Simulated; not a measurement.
# A computed series for AlP: response to strain

Consider AlP in the zinc blende structure (space group F-43m, No. 216).

```
AlP
1.0
    0.00000     2.75367     2.75367
    2.75367     0.00000     2.75367
    2.75367     2.75367     0.00000
P Al
1 1
Direct
  0.25000   0.25000   0.25000
  0.00000   0.00000   0.00000
```

Cartesian axes are those of the cell as printed.

Strains are applied to the cell and any free atomic positions relax; under biaxial strain the out-of-plane vector relaxes too; under stress the whole cell relaxes.

All numbers come from Kohn–Sham DFT with the PBE functional, run with PAW and 420 eV plane waves, spin-orbit coupling left out, earlier PAW set.

Notes on the quantities. energy relative to the base: free energy F.

| change | energy relative to the base | gap character | smallest direct gap | band gap | shortest interatomic distance |
|---|---|---|---|---|---|
| base | 0 meV/atom | – | 3.09 eV | 1.63 eV | 2.385 Å |
| biaxial strain +2.16 %, plane normal [001], relaxed out of plane | +7.4 meV/atom | indirect, Γ → M | 2.77 eV | 1.41 eV | 2.402 Å |
| biaxial strain −3.22 %, plane normal [110], relaxed out of plane | +24 meV/atom | indirect, Γ → X | 3.05 eV | 1.09 eV | … |
| biaxial strain −0.87 %, plane normal [110], relaxed out of plane | +1.7 meV/atom | indirect, Γ → X | 3.13 eV | 1.53 eV | 2.371 Å |
| biaxial strain +1.80 %, plane normal [111], relaxed out of plane | +7.5 meV/atom | indirect, Γ → F | 2.70 eV | 1.53 eV | 2.387 Å |
| uniaxial strain ε_xx = −5.84 % | +29 meV/atom | indirect, Γ → M | 3.39 eV | 1.14 eV | 2.339 Å |
| uniaxial strain ε_yy = −0.66 % | +0.4 meV/atom | indirect, Γ → M | … | 1.58 eV | 2.380 Å |
| uniaxial stress, 1 GPa tension along z | +0.7 meV/atom | indirect, Γ → X | 3.03 eV | 1.59 eV | … |
| uniaxial stress, 2 GPa tension along z | +2.8 meV/atom | indirect, Γ → X | 2.97 eV | 1.55 eV | 2.391 Å |
| tensor shear ε_yz = −0.69 % | +0.8 meV/atom | indirect, Γ → X | 3.02 eV | 1.57 eV | 2.380 Å |

Q: What belongs in the blanks?

A: 
- biaxial strain −3.22 %, plane normal [110], relaxed out of plane, shortest interatomic distance: 2.337 Å
- uniaxial strain ε_yy = −0.66 %, smallest direct gap: 3.12 eV
- uniaxial stress, 1 GPa tension along z, shortest interatomic distance: 2.388 Å

Stability under load was not tested beyond the relaxation. Labels are those of the standard path for the cell's own space group.
